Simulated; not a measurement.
# How the enthalpy of formation of HgSe (model structure, started from the tenorite type, C2/c, No. 15, 4 atoms in the cell) moves with the method

No measured value is used here.

```tsv
level (code)	value (eV/atom)
PBE	-0.156
PBEsol	-0.142
PBE-D3(BJ)	-0.133
```

Density-functional levels without +SOC have no spin–orbit coupling, which shifts binding energies of heavy elements. PBE, PBEsol, PBE-D3(BJ): an element's reference phase differs from the standard state of thermochemical tables. Values are static-lattice energies at 0 K, against solid Hg and trigonal Se. Each level is taken at its own relaxed cell, and these differ strongly: PBE ends in a much more open structure than PBEsol and PBE-D3(BJ), so its differences from them mix the change of structure with that of the functional. The program's density-functional and Hartree–Fock values are scalar-relativistic unless marked +SOC, with PAW data made under PBE.

A model structure was made by putting elements into a prototype or built by hand; it is no filed structure, need not be a known phase, and can be a saddle point held by its symmetry.

The program is a code for electronic structure.
